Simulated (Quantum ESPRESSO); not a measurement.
Short convergence ladders for NiTe2 (P3m1, 3 atoms in the cell)

```yaml
crystal:
  lattice:
    - [3.88675, 0.00000, 0.00000]
    - [-1.94337, 3.36602, 0.00000]
    - [0.00000, 0.00000, 5.38866]
  atoms:
    - { symbol: Ni, position: [0.00000, 0.00000, 0.00928] }
    - { symbol: Te, position: [0.33333, 0.66667, 0.24192] }
    - { symbol: Te, position: [0.66667, 0.33333, 0.75808] }
```

Base method: PBEsol, PSlibrary ultrasoft (PBE) pseudopotentials (plane waves; Quantum ESPRESSO).

Base settings: ecutwfc = 50 Ry; ecutrho = 300 Ry; occupations = smearing; smearing = gauss; degauss = 0.0073499 Ry; input_dft = pbesol; potentials = {Ni: Ni.pbe-n-rrkjus_psl.1.0.0.UPF, Te: Te.pbe-n-rrkjus_psl.1.0.0.UPF}; K_POINTS = automatic 4 4 2 0 0 0; conv_thr = 1e-10 Ry; mixing_beta = 0.3.

The count of work is k-points × plane waves × bands × iterations; it is no time. 

**The cutoff for other potential files**

Level: DFT, PBEsol, plane waves, SSSP 1.1.2 efficiency (PBE) pseudopotentials.

In this ladder: pseudopotentials = {Ni: ni_pbe_v1.4.uspp.F.UPF, Te: Te_pbe_v1.uspp.F.UPF}. Moved along: ecutrho.

The second cell is the first with its lattice scaled by 0.98.

The mesh stays at the base's, so the ladder's end is converged at best in this setting alone.

Only quantities that move along the ladder and can be compared are tabulated.

```csv
ecutwfc,free energy less the last step's (meV/atom),energy of the compressed cell less the first (meV/atom),pressure (GPa),largest difference of a force vector from the last step's (eV/Å),count of work / last
22 Ry,9109.00,-29.76,-276.44,0.053,0.11
28 Ry,1435.10,-20.86,-60.75,0.069,0.13
35 Ry,116.10,8.09,-9.43,0.010,0.21
42 Ry,6.84,3.79,-2.57,0.002,0.24
50 Ry,3.64,3.77,-2.20,0.001,0.34
60 Ry,2.01,3.72,-2.20,0.000,0.44
75 Ry,1.29,3.71,-2.22,0.000,0.59
100 Ry,0.00,3.71,-2.18,0.000,1.0
```

Coarsest ecutwfc that holds the pressure within 1 GPa of the last step, with all finer ones: 42 Ry, at 0.24 of the last step's count of work; the step before is off by 7.2 GPa.

Coarsest ecutwfc that holds the energy of the compressed cell less the first within 2 meV/atom of the last step, with all finer ones: 42 Ry, at 0.24 of the last step's count of work; the step before is off by 4.4 meV/atom.

Coarsest ecutwfc that holds the forces within 0.02 eV/Å of the last step, with all finer ones: 35 Ry, at 0.21 of the last step's count of work; the step before is off by 0.069 eV/Å.

At the lowest cutoff the pressure lies 274 GPa under the last step's, the usual sign of Pulay stress in an incomplete plane-wave basis.

**The relaxed cell against the cutoff**

On NiTe₂ (P-3m1, 3 atoms in the cell): atoms on their sites.

In this ladder: calculation = vc-relax; tprnfor = default; tstress = default. Moved along: ecutrho.

The mesh stays at the base's, so the ladder's end is converged at best in this setting alone.

Only quantities that move along the ladder and can be compared are tabulated.

```csv
ecutwfc,relaxed volume (Å³/atom),relaxation steps
25 Ry,20.591,9
30 Ry,22.419,10
35 Ry,23.112,11
42 Ry,23.072,11
50 Ry,23.093,11
60 Ry,23.209,11
75 Ry,23.203,11
100 Ry,23.220,11
```

Coarsest ecutwfc that holds the relaxed volume within 0.046 Å³/atom of the last step, with all finer ones: 60 Ry; the step before is off by 0.13 Å³/atom.

At the lowest cutoff the cell relaxes to a volume 11 % smaller than at the highest.

On the base run: the starting cell comes from a database of computed structures (which also holds hypothetical and non-ambient phases and stackings), without a prior relaxation at this level. Its lattice was rescaled by up to half a per cent. One atom was moved a little off its site on purpose. Spin polarisation is off, so a magnetic state, if there is one, cannot be reached. Without a gap this mesh is coarse (it stands for a supercell whose shortest vector is 11 Å).
